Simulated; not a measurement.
We look at the strain energy of CdS, cell A over cell B. The value is E(A) − E(B), in meV per atom.

A: CdS (wurtzite, P6₃mc), 4 atoms in the cell, strained: lattice held at the given values, k-point mesh 8×8×5 on the run's own vectors.
```
CELL_PARAMETERS angstrom
      4.33559     0.00000     0.00000
     -2.16780     3.75473     0.00000
      0.00000     0.00000     6.64403
ATOMIC_POSITIONS crystal
  Cd 0.66667 0.33333 0.49387
  Cd 0.33333 0.66667 0.99387
  S  0.66667 0.33333 0.88313
  S  0.33333 0.66667 0.38313
```

B: CdS (wurtzite, P6₃mc), 4 atoms in the cell, strained: lattice held at the given values, k-point mesh 8×8×5 on the run's own vectors.
```
CdS
1.0
    4.16884     0.00000     0.00000
   -2.08442     3.61032     0.00000
    0.00000     0.00000     6.77962
Cd S
2 2
Direct
  0.66667   0.33333   0.50022
  0.33333   0.66667   0.00022
  0.66667   0.33333   0.87678
  0.33333   0.66667   0.37678
```

All numbers come from an electronic-structure code, plane waves with PAW, its PAW set soft_1, cutoff 420 eV. The structures are at rest with PBE, within the held lattices; other levels are single points on them. HSE06 runs on coarser k-point meshes, mended by the PBE difference between the two meshes. Neutral cells; Fermi-Dirac smearing of at most 0.05 eV in the solids, energies taken to zero width. The lattices are those relaxed with PBE or held as stated, so at other levels the solids can be strained, which adds to the spread. A dispersion term (D3(BJ), or D4 for r2SCAN) was computed beside these levels and is taken off wherever the name lacks it. No zero-point or thermal terms.

Problem. Estimate the value that PBE returns for this input.

Solution. 13 meV/atom for A less B, so CdS (wurtzite, P6₃mc) (B) lies lower.

Problem. How does the value move with the functional?

Solution. 
```tsv
Level	value (meV/atom)	less PBE
HSE06	25	12
```

The levels shown span 12 meV/atom, from PBE (13) to HSE06 (25).
